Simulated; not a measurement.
extra hole seeded on O in corundum

Computed with PBE, PAW (plane waves to 420 eV). Details: 120-site cell; Γ-point k-points; start: hole seeded on O; zone-centre errors of half an eV possible; relaxed from one start, so a lower configuration may exist.

Neighbours after relaxation, in Å: of the O atom: Al 1.87, Al 1.87, Al 1.99, Al 1.99.

```
charge  moment (μB)  largest move off a lattice site (Å)
------  -----------  -----------------------------------
+1†      fractional                                 0.00
```

† Not settled in this cell, so no level is given: charge +1: fractional moment.

In this PBE run the hole isn't trapped on one atom: none holds more than 0.01 μB. PBE's self-interaction error favours spread-out holes, so this doesn't show that corundum can't trap one.

All states together cost roughly 8 core-minutes.
